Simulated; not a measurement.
Phonon-limited resistivity of LiCd (Fd-3m) against temperature in μΩ·cm, PBEsol, DFPT electron-phonon coupling, linearised Boltzmann equation, harmonic crystal at a fixed cell.

```json
[
 {"T": "50 K", "ρ": "0.65"},
 {"T": "77 K", "ρ": "1.33"},
 {"T": "100 K", "ρ": "1.97"},
 {"T": "150 K", "ρ": "…"},
 {"T": "200 K", "ρ": "5.0"},
 {"T": "250 K", "ρ": "6.5"},
 {"T": "273 K", "ρ": "…"},
 {"T": "300 K", "ρ": "…"},
 {"T": "350 K", "ρ": "9.5"}
]
```

Problem. Some entries are withheld; supply them.

Solution. 
- 150 K, ρ: 3.5
- 273 K, ρ: 7.2
- 300 K, ρ: 8.0

A metal at this level (no band gap). Only scattering by harmonic phonons is included (no impurities, grain boundaries, electron-electron scattering or thermal expansion). Spin-orbit coupling is left out. Halving the electron mesh (24x24x24) moves the resistivity by up to 4 %. Smearing 0.20 eV; phonons on a 4x4x4 q mesh, which this run doesn't test and which matters most at low temperature.

Computed structure, not matched to a measured one here, so possibly hypothetical: LiCd (Fd-3m).
